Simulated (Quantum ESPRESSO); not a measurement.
# Quantum ESPRESSO run on Hf2Si (Fmm2, 6 atoms in the cell): self-consistent single point

Method: PBEsol, PseudoDojo standard norm-conserving (PBESOL) pseudopotentials (plane waves; Quantum ESPRESSO 7.5).

Input as run:

```fortran
&CONTROL
   calculation = 'scf'
   prefix = 'scf'
   outdir = './tmp/'
   pseudo_dir = './'
   tprnfor = .true.
   tstress = .true.
/
&SYSTEM
   ibrav = 0
   nat = 6
   ntyp = 2
   ecutwfc = 60
   occupations = 'smearing'
   smearing = 'gaussian'
   degauss = 0.0073499
/
&ELECTRONS
   conv_thr = 1.0e-11
   mixing_beta = 0.4
/
ATOMIC_SPECIES
Hf   178.4900  Hf.upf
Si    28.0850  Si.upf
CELL_PARAMETERS {angstrom}
  -3.2851760000     3.2851760000     2.5905730000
   3.2851760000    -3.2851760000     2.5905730000
   3.2851760000     3.2851760000    -2.5905730000
ATOMIC_POSITIONS {crystal}
Hf    0.8435100000    0.6564900000    0.5000000000
Hf    0.1564900000    0.3435100000    0.5000000000
Hf    0.6618710000    0.1618710000    0.8237420000
Hf    0.3435100000    0.8435100000    0.1870200000
Si    0.7500000000    0.7500000000    0.0000000000
Si    0.2500000000    0.2500000000    0.0000000000
K_POINTS {automatic}
4 4 4  0 0 0
```

The program printed (abridged):

```
     Message from routine setup:
     using ibrav=0 with symmetry is DISCOURAGED, use correct ibrav instead
     G-vector sticks info
     --------------------
     sticks:   dense  smooth     PW     G-vecs:    dense   smooth      PW
     Sum        1639    1639    513                47313    47313    8341

     bravais-lattice index     =            0
     lattice parameter (alat)  =      10.0522  a.u.
     unit-cell volume          =     754.6919 (a.u.)^3
     number of atoms/cell      =            6
     number of atomic types    =            2
     number of electrons       =        56.00
     number of Kohn-Sham states=           34
     kinetic-energy cutoff     =      60.0000  Ry
     charge density cutoff     =     240.0000  Ry
     scf convergence threshold =      1.0E-11
     mixing beta               =       0.4000
     number of iterations used =            8  plain     mixing
     Exchange-correlation= PBESOL
                           (   1   4  10   8   0   0   0)

     crystal axes: (cart. coord. in units of alat)
               a(1) = (  -0.617586   0.617586   0.487006 )
               a(2) = (   0.617586  -0.617586   0.487006 )
               a(3) = (   0.617586   0.617586  -0.487006 )

     reciprocal axes: (cart. coord. in units 2 pi/alat)
               b(1) = (  0.000000  0.809604  1.026681 )
               b(2) = (  0.809604  0.000000  1.026681 )
               b(3) = (  0.809604  0.809604  0.000000 )

     ./Hf.upf
     Pseudo is Norm-conserving + core correction, Zval = 12.0
     Using radial grid of 1656 points,  8 beta functions with:

     ./Si.upf
     Pseudo is Norm-conserving + core correction, Zval =  4.0
     Using radial grid of 1510 points,  6 beta functions with:

     atomic species   valence    mass     pseudopotential
     Hf               12.00   178.49000     Hf( 1.00)
     Si                4.00    28.08500     Si( 1.00)

      4 Sym. Ops. (no inversion) found ( 2 have fractional translation)

   Cartesian axes

     site n.     atom                  positions (alat units)
         1        Hf     tau(   1) = (   0.1932921   0.4242939   0.4870063  )
         2        Hf     tau(   2) = (   0.4242939   0.1932921   0.0000000  )
         3        Hf     tau(   3) = (   0.1999385   0.8175245   0.0000000  )
         4        Hf     tau(   4) = (   0.4242939  -0.1932921   0.4870063  )
         5        Si     tau(   5) = (   0.0000000   0.0000000   0.7305095  )
         6        Si     tau(   6) = (   0.0000000   0.0000000   0.2435032  )

     number of k points=    18  Gaussian smearing, width (Ry)=  0.0073
                       cart. coord. in units 2pi/alat
        k(    1) = (   0.0000000   0.0000000   0.0000000), wk =   0.0312500
        k(    2) = (   0.2024010   0.2024010   0.0000000), wk =   0.0625000
        k(    3) = (  -0.4048019  -0.4048019   0.0000000), wk =   0.0312500
   [... 15 lines left out ...]

     Dense  grid:    47313 G-vectors     FFT dimensions: (  50,  50,  50)

     Initial potential from superposition of free atoms

     starting charge      55.9921, renormalised to      56.0000

     Self-consistent Calculation

     iteration #  1     ecut=    60.00 Ry     beta= 0.40
     Davidson diagonalization with overlap
     ethr =  1.00E-02,  avg # of iterations =  2.7

     Threshold (ethr) on eigenvalues was too large:
     Diagonalizing with lowered threshold

     Davidson diagonalization with overlap
     ethr =  2.12E-04,  avg # of iterations =  4.7

     total energy              =    -468.31359254 Ry
     estimated scf accuracy    <       0.14943122 Ry

     iteration #  2     ecut=    60.00 Ry     beta= 0.40
     Davidson diagonalization with overlap
     ethr =  2.67E-04,  avg # of iterations =  2.1

     total energy              =    -468.32544087 Ry
     estimated scf accuracy    <       0.02310091 Ry

     iteration #  3     ecut=    60.00 Ry     beta= 0.40
     Davidson diagonalization with overlap
     ethr =  4.13E-05,  avg # of iterations =  2.6

     total energy              =    -468.32733564 Ry
     estimated scf accuracy    <       0.00358050 Ry

   [... 9 blocks of this kind left out ...]

     iteration # 13     ecut=    60.00 Ry     beta= 0.40
     Davidson diagonalization with overlap
     ethr =  1.00E-13,  avg # of iterations =  4.2

     total energy              =    -468.32793888 Ry
     estimated scf accuracy    <          4.5E-11 Ry

     iteration # 14     ecut=    60.00 Ry     beta= 0.40
     Davidson diagonalization with overlap
     ethr =  1.00E-13,  avg # of iterations =  2.2

     End of self-consistent calculation

          k = 0.0000 0.0000 0.0000 (  5929 PWs)   bands (ev):

   -47.5792 -47.5465 -47.5109 -47.5073 -16.4671 -16.4275 -16.3424 -16.3412
   -16.3288 -16.3156 -16.2201 -16.1893 -16.1647 -15.8884 -15.8789 -15.8705
     3.2342   7.7925   9.8730  10.1735  10.6148  10.6226  12.4518  12.4558
    12.5417  12.5715  12.8303  12.9150  15.7658  15.8295  15.8933  16.2894
    16.3419  16.3718

          k = 0.2024 0.2024 0.0000 (  5924 PWs)   bands (ev):

   -47.5740 -47.5444 -47.5146 -47.5109 -16.4759 -16.4148 -16.3918 -16.3367
   -16.3164 -16.2807 -16.2283 -16.1832 -16.0787 -15.9618 -15.9002 -15.8722
     3.6119   8.0125   8.7666   9.4075  11.1111  11.2812  12.1020  12.5279
    12.5722  12.5865  12.6394  13.0033  15.1851  15.5240  15.6802  15.6902
    16.1029  16.9287

   [... 16 blocks of this kind left out ...]

     the Fermi energy is    13.7651 ev

!    total energy              =    -468.32793888 Ry
     estimated scf accuracy    <          1.0E-12 Ry
     smearing contrib. (-TS)   =      -0.00089800 Ry
     internal energy E=F+TS    =    -468.32704088 Ry

     The total energy is F=E-TS. E is the sum of the following terms:
     one-electron contribution =     -80.05798697 Ry
     hartree contribution      =      61.10401896 Ry
     xc contribution           =    -119.68124933 Ry
     ewald contribution        =    -329.69182354 Ry

     convergence has been achieved in  14 iterations

     Forces acting on atoms (cartesian axes, Ry/au):

     atom    1 type  1   force =     0.00245693    0.00086633    0.00000000
     atom    2 type  1   force =     0.00086633    0.00245693    0.00000000
     atom    3 type  1   force =    -0.00811989   -0.00811989    0.00000000
     atom    4 type  1   force =     0.00220531    0.00220531    0.00000000
     atom    5 type  2   force =     0.00129566    0.00129566    0.00000000
     atom    6 type  2   force =     0.00129566    0.00129566    0.00000000

     Total force =     0.012723     Total SCF correction =     0.000001

          total   stress  (Ry/bohr**3)                   (kbar)     P=      -34.11
  -0.00026893  -0.00002902   0.00000000          -39.56       -4.27        0.00
  -0.00002902  -0.00026893  -0.00000000           -4.27      -39.56       -0.00
   0.00000000  -0.00000000  -0.00015786            0.00       -0.00      -23.22

   JOB DONE.
```

The run converged in 14 iterations.

The starting cell comes from a database of computed structures (which also holds hypothetical and non-ambient phases and stackings), without a prior relaxation at this level. Its lattice was rescaled by up to half a per cent. One atom was moved a little off its site on purpose. With a pressure of about -3 GPa the cell is away from its equilibrium volume at this level.

Cost on one core of a shared machine: roughly 90 s.
